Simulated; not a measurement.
Li on monolayer 1H WS2, one in a 3x3 cell, started at the site 'hollow S-S-S'

Host crystal: monolayer 1H WS2, with a band gap (PBE, scalar-relativistic without spin-orbit coupling).

Computed with PBE (plane waves to 420 eV, PAW).

Model: 28-atom slab, 2x2x1 mesh, Fermi-Dirac 0.01 eV, dipole correction, 1 atoms held, the rest relaxed; held to the part of the start's symmetry that mesh and held atoms allow; spin-polarised, ending with about 0.9 μB a cell, a value that depends on the mesh; orders that need a larger cell were not tried, no spin-orbit, no U, no dispersion correction. The slab shows no gap over 0.04 eV on its mesh. At the end it is bonded to 3 S. In PBE this state lies 0.20 eV over the lowest of the starts that converged ('bridge S-S (span 3.2 Å)').

* **adsorption energy against an atom of bcc Li**: 0.43 eV
* **work function of the top face**: 2.45 eV
* **change of the step from the bottom to the top vacuum level, against the clean slab**: -1.46 eV
* **energy released by relaxation**: 0.010 eV
* **height of the binding atom over the mean of the host atoms within 0.3 Å of the top one**: 1.522 Å
* **nearest host atoms of the binding atom**: S at 2.39 Å, S at 2.39 Å, S at 2.39 Å
* **largest move of a host atom**: 0.02 Å
* **cost**: about 13 core-minutes (a rough figure)

A negative adsorption energy means that the adsorbate is more stable on the surface than in its reference.
